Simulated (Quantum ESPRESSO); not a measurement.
Short convergence ladders for PbS (Fm-3m, 2 atoms in the cell)

```
PbS
1.0
    0.00000     2.95515     2.95515
    2.95515     0.00000     2.95515
    2.95515     2.95515     0.00000
Pb S
1 1
Cartesian
  0.00000   0.00000   0.00000
  2.95515   2.95515   2.95515
```

Base method: PBEsol, GBRV 1.5 ultrasoft (PBESOL) pseudopotentials (plane waves; Quantum ESPRESSO).

Base settings: ecutwfc = 40 Ry; ecutrho = 200 Ry; occupations = smearing; smearing = fermi-dirac; degauss = 0.00147 Ry; potentials = {Pb: pb_pbesol_v1.uspp.F.UPF, S: s_pbesol_v1.4.uspp.F.UPF}; K_POINTS = automatic 7 7 7 0 0 0; conv_thr = 1e-10 Ry; mixing_beta = 0.7.

The count of work is k-points × plane waves × bands × iterations; it is no time. Core times come from one kind of shared machine, to one figure; runs under 30 s give none.

**The force threshold of a relaxation**

On PbS (I4mm, 2 atoms in the cell): one atom moved by 0.15 angstrom.

In this ladder: calculation = relax; tprnfor = default; tstress = default.

The mesh stays at the base's, so the ladder's end is converged at best in this setting alone.

Only quantities that move along the ladder and can be compared are tabulated.

```tsv
forc_conv_thr	free energy less the last step's (meV/atom)	largest force left (eV/Å)	relaxation steps	core time / last (rough)
0.0078 Ry/bohr	3.33	0.1111	0	–
0.0019 Ry/bohr	0.76	0.0415	6	0.7
0.00078 Ry/bohr	0.19	0.0189	7	0.9
0.00019 Ry/bohr	0.01	0.0040	8	1
3.9e-05 Ry/bohr	0.00	0.0002	9	1
```

Coarsest forc_conv_thr that holds the largest force left within 0.01 eV/Å of the last step, with all finer ones: 0.00019 Ry/bohr; the step before is off by 0.019 eV/Å.

Coarsest forc_conv_thr that holds the free energy within 0.1 meV/atom of the last step, with all finer ones: 0.00019 Ry/bohr; the step before is off by 0.19 meV/atom.

**The size of a vacancy's supercell**

On PbS (Fm-3m, 4 atoms in the cell), and larger cells.

Steps: 2 x 1 x 1 supercell, one S atom taken out, nothing relaxed; 2 x 2 x 1 supercell, one S atom taken out, nothing relaxed; and so on, with the mesh thinned in proportion.

Only quantities that move along the ladder and can be compared are tabulated.

| atoms | energy of the cell with the vacancy less the whole one (holds the removed atom on the program's zero: only its change counts) (eV) | count of work / last | core time / last (rough) |
|---|---|---|---|
| 4 | 328.881 | 0.41 | 0.3 |
| 8 | 328.883 | 0.92 | 1.0 |
| 16 | 328.843 | 1.0 | 1 |

Smallest size that holds the energy of the cell with the vacancy less the whole one (holds the removed atom on the program's zero: only its change counts) within 0.02 eV: not settled: the last two steps still differ by 0.040 eV, over half the tolerance, so the ladder does not show it.

On the base run: the starting cell has typed, rounded lattice constants, without a prior relaxation at this level. Its lattice was rescaled by up to half a per cent. A gap is left out here, as mesh or smearing make it unsure.
